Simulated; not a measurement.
Start of a relaxation of zinc blende GaAs, (001) cell, strained to InAs +2.0% (held in plane at the lattice of InAs strained by +2 %):

```xyz
4
Lattice="4.4653 0.0000 0.0000 0.0000 4.4653 0.0000 0.0000 0.0000 5.3457" Properties=species:S:1:pos:R:3 pbc="T T T"
Ga     0.0000     0.0000     0.0000
As     2.2327     0.0000     1.3364
Ga     2.2327     2.2327     2.6729
As     0.0000     2.2327     4.0093
```

The numbers are results of PBE (plane waves to 420 eV, PAW), not measurements. No spin–orbit coupling. Its k-point mesh 7×7×6, Fermi–Dirac width 0.01 eV.

Held fixed: cell quantities a, b, angles; free forces relaxed under 0.01 eV/Å.

Task: What does it relax into, and how much energy is released?

Result: The energy falls by 0.009 eV, and the end has space group I-4m2, which the start had and the run cannot lower.

```xyz
4
Lattice="4.4653 0.0000 0.0000 0.0000 4.4653 0.0000 0.0000 0.0000 5.2251" Properties=species:S:1:pos:R:3 pbc="T T T"
Ga     0.0000     0.0000     0.0000
As     2.2327     0.0000     1.3063
Ga     2.2327     2.2327     2.6126
As     0.0000     2.2327     3.9189
```
